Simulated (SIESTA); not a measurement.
## How far to go with the k-point mesh: GaP (R3m, 2 atoms in the cell)

```
CELL_PARAMETERS angstrom
      0.00000     2.73318     2.73318
      2.73318     0.00000     2.73318
      2.73318     2.73318     0.00000
ATOMIC_POSITIONS crystal
  Ga 0.00528 0.00528 0.00528
  P  0.25000 0.25000 0.25000
```

Computed with GGA PBE, numerical atomic orbitals TZP, PseudoDojo PBE standard norm-conserving potentials (rewritten from UPF to PSML) (SIESTA).

Base settings: XC.functional = GGA; XC.authors = PBE; potentials = PseudoDojo PBE standard; PAO.BasisSize = TZP; PAO.EnergyShift = 0.01 Ry; MeshCutoff = 400 Ry; kgrid.MonkhorstPack = 4 4 4; OccupationFunction = FD; ElectronicTemperature = 0.02 eV; MaxSCFIterations = 150.

The second cell is the first with its lattice scaled by 0.98.

Only quantities that move along the ladder and can be compared are tabulated.

The starting cell has typed, rounded lattice constants, without a prior relaxation at this level. Its lattice was rescaled by up to half a per cent. One atom was moved a little off its site on purpose. Values carry the incompleteness of an atom-centred basis.

Steps (kgrid.MonkhorstPack): 2 2 2; 3 3 3; 4 4 4; 5 5 5; 6 6 6; 7 7 7; 8 8 8; 9 9 9; 10 10 10; 11 11 11; 12 12 12; 13 13 13; 15 15 15; 17 17 17; 18 18 18; 20 20 20; 23 23 23.

### Question
What is the coarsest kgrid.MonkhorstPack that holds the energy of the compressed cell less the first within 2 meV/atom of the last step, with all finer ones?

### Answer
5 5 5; the step before is off by 3.6 meV/atom.

### Question
What is the coarsest kgrid.MonkhorstPack that holds the free energy within 1 meV/atom of the last step, with all finer ones?

### Answer
9 9 9; the step before is off by 1.4 meV/atom.

| kgrid.MonkhorstPack | free energy less the last step's (meV/atom) | energy of the compressed cell less the first (meV/atom) | pressure (GPa) | largest difference of a force vector from the last step's (eV/Å) | gap on the mesh (eV) |
|---|---|---|---|---|---|
| 2 2 2 | 1155.59 | 82.54 | 7.89 | 0.040 | 1.339 |
| 3 3 3 | 262.83 | 41.86 | 2.56 | 0.018 | 1.574 |
| 4 4 4 | 73.85 | 32.06 | 1.36 | 0.007 | 1.492 |
| 5 5 5 | 23.78 | 29.53 | 1.04 | 0.003 | 1.481 |
| 6 6 6 | 8.65 | 28.72 | 0.95 | 0.001 | 1.508 |
| 7 7 7 | 3.31 | 28.46 | 0.92 | 0.001 | 1.477 |
| 8 8 8 | 1.35 | 28.42 | 0.92 | 0.000 | 1.511 |
| 9 9 9 | 0.58 | 28.40 | 0.92 | 0.000 | 1.484 |
| 10 10 10 | 0.26 | 28.41 | 0.92 | 0.000 | 1.491 |
| 11 11 11 | 0.12 | 28.41 | 0.92 | 0.000 | 1.491 |
| 12 12 12 | 0.06 | 28.41 | 0.92 | 0.000 | 1.480 |
| 13 13 13 | 0.03 | 28.42 | 0.92 | 0.000 | 1.497 |
| 15 15 15 | 0.01 | 28.42 | 0.92 | 0.000 | 1.491 |
| 17 17 17 | 0.00 | 28.42 | 0.92 | 0.000 | 1.483 |
| 18 18 18 | 0.00 | 28.42 | 0.92 | 0.000 | 1.484 |
| 20 20 20 | 0.00 | 28.42 | 0.92 | 0.000 | 1.488 |
| 23 23 23 | 0.00 | 28.42 | 0.92 | 0.000 | 1.480 |

The energy difference between the two cells stays within 1 meV/atom of the last step's from 6 6 6 on, the total only from 9 9 9 on: much of the error is common to both cells and cancels.

The gap on the mesh jumps up and down from mesh to mesh; it is no smooth measure of convergence.
